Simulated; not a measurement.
We consider Ru (Fm-3m, No. 225, 1 atom in the cell; start COD 1534914; another form than the element's usual one), described by PBE (plane waves, PAW).

Output (set-up and result lines):

```
WARN output.stress: scf.convergence.dr2_threshold = 1e-7 eV (the SCF's general default) is looser than the 1e-10 eV advised for a printed stress (1e-10 eV for …
Relaxation: its limit of steps is 80 (relax.max_steps)
Crystal: 1 atoms, lattice volume = 13.554 Å³
Basis set: ecut = 520 eV, 339 PW (Γ), exchange–correlation on 40×40×40 points (8 copies of the dense FFT grid, shifted against one another)
Symmetry: 48 space group operations
Space group: Fm-3m (ITA 225), of the structure as read, at distance tolerance 2.4e-5 Å
k-points: 413 of 13824
Initial density: superposition of atomic densities (chi_scale 0.1, normalization cell)
Functional: x = pbe(κ = 0.804, μ = 0.2195149727645171), c = pbe(β = 0.06672455060314922)
SCF iter   1: F=—  HF=-5879.230696 eV  |F-HF|=—  |Δ(HF+E_count)|=         —  Δρ=1.20e-1  dr2=1.90e0
SCF iter   2: F=—  HF=-5878.645131 eV  |F-HF|=—  |Δ(HF+E_count)|=   5.86e-1  Δρ=3.20e-2  dr2=5.94e-2
  ...
SCF iter   5: F=—  HF=-5878.620705 eV  |F-HF|=—  |Δ(HF+E_count)|=   3.02e-5  Δρ=1.68e-4  dr2=1.16e-6
SCF iter   6: F=-5878.620705 eV  HF=-5878.620705 eV  |F-HF|=2.03e-8  |Δ(HF+E_count)|=   3.53e-8  Δρ=2.99e-5  dr2=3.13e-8
SCF 1 converged in 6 iterations: F = -5878.620705 eV  dr2 = 3.13e-8
relax step   1: F+E_penalty+E_count = -5878.62070520 eV  Δ(F+E_penalty+E_count) = +0.000e0 eV  max|allowed force component| = 0.000e0 eV/Å  Δτ_max = 0.0000 Å  (6 SCF iters, accepted)
SCF converged after 6 iterations
Free energy (F): -5878.620705 eV
Internal energy: -5878.610971 eV  (E = F + TS)
E sigma→0 (E₀):  -5878.615838 eV
--- Forces (eV/Å), atoms counted from 1 ---
  atom   1  Ru    -0.00000000     0.00000000     0.00000000
--- Stress (GPa, compression-positive) ---
        6.501835       0.000000      -0.000000
        0.000000       6.501835       0.000000
        0.000000       0.000000       6.501835
  P = ⅓ Tr σ = 6.5018 GPa (65.018 kbar)
```

Write an input file that could have produced this run (the log leaves some choices open).

Several could match; the one computed here: 
Input:
```yaml
crystal:
  lattice:
    - [0.0, 1.8924176333, 1.8924176333]
    - [1.8924176333, 0.0, 1.8924176333]
    - [1.8924176333, 1.8924176333, 0.0]
  atoms:
    - { symbol: Ru, position: [0.0, 0.0, 0.0] }
basis:
  ecutwfc: 520
  ecutrho_ratio: 4
  xc_grid: 2
kpoints:
  mp_grid: { grid: [24, 24, 24] }
hamiltonian:
  xc: pbe
  dispersion: none
  pseudopotentials: { paw: { folder: ./paw }, kind: paw }
scf:
  occupations: { method: fermi_dirac, width: 0.05 }
output:
  forces: false
  stress: true
  eigenvalues: false
relax:
  f_tol: 0.004
  escape_saddle: false
  max_steps: 80
```

The cell is one volume of an energy–volume scan, off the minimum.

Note: the relaxation could not lower the start's symmetry, so the cell can be a saddle point above a distorted one.
